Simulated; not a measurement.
## C, response to strain

Consider C in the diamond structure (space group Fd-3m, No. 227; a = 3.5716 Å). Axes: x, y, z lie along the cube axes.

Strains are applied to the cell and any free atomic positions relax; under biaxial strain the out-of-plane vector relaxes too.

All numbers come from plane-wave PAW DFT at the PBE level (unnamed code 420 eV), no spin-orbit coupling, earlier PAW set.

Notes on the quantities. energy relative to the base: free energy F.

| case | energy relative to the base | band gap | volume per atom |
|---|---|---|---|
| base | 0 meV/atom | 4.13 eV | 5.70 Å³ |
| biaxial strain +1.00 %, plane normal [001], relaxed out of plane | +4.0 meV/atom | 3.78 eV | 5.80 Å³ |
| biaxial strain +2.33 %, plane normal [110], relaxed out of plane | +22 meV/atom | 3.86 eV | 5.95 Å³ |
| uniaxial strain ε_xx = −2.24 % | +9.6 meV/atom | 3.59 eV | 5.57 Å³ |
| uniaxial strain ε_yy = −5.05 % | +50 meV/atom | 2.89 eV | 5.41 Å³ |

A biaxial case was relaxed in a doubled cell and then solved in the primitive one. Whether these cells are dynamically stable was not tested.
